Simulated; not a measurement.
**Effect of biaxial strain +1.50 %, plane normal [001], relaxed out of plane on AgCl**

Take AgCl in the rock salt structure (space group Fm-3m, No. 225; a = 5.4475 Å) as the base. Axes: x, y, z lie along the cube axes.

Perturbation: tensile biaxial strain of 1.50 % in the plane normal to [001], as in epitaxy on a mismatched substrate; the out-of-plane cell vector and the atoms relax.

Computed with PBEsol (PAW; 420 eV plane waves; no spin-orbit coupling). k-mesh 10×10×10 (Γ-centred); smearing 0.05 eV (Fermi–Dirac).

```csv
quantity,base,changed,shift
volume per atom,20.21 Å³,20.46 Å³,+0.255 Å³
space group,Fm-3m (No. 225),I4/mmm (No. 139),–
shortest interatomic distance,2.724 Å,2.677 Å,-0.0465 Å
energy relative to the base (free energy F),0 meV/atom,+1.7 meV/atom,+1.7 meV/atom
"pressure (mean of the normal stresses, compression positive)",0.00 GPa,-0.58 GPa,-0.58 GPa
band gap,0.72 eV,0.63 eV,-0.09 eV
gap character,–,"indirect, N → Γ",–
electron mass,0.25 mₑ (at Γ),"0.24 mₑ out of plane, 0.26 mₑ in plane (at Γ)",–
"valley order (the lowest conduction-band minima on the path, energy above the VBM, named in the base's zone)",Γ 0.72 eV; X along ⟨100⟩ 2.13 eV,Γ 0.63 eV; X along [001] 2.03 eV; X along [100] 2.07 eV,–
out-of-plane strain,–,-1.71 %,–
ratio −ε⊥/ε∥,–,1.14,–
```

Final structure (turned so that z lies along the plane normal):

```
CELL_PARAMETERS angstrom
      3.90973     0.00000     0.00000
      0.00000     3.90973     0.00000
      1.95487    -1.95487     2.67724
ATOMIC_POSITIONS crystal
  Ag 0.00000 0.00000 0.00000
  Cl 0.50000 0.50000 0.00000
```

Effective masses come from finite differences of ±0.01 Å⁻¹. No phonon test of stability was made. k-point labels follow each cell's own Brillouin zone.
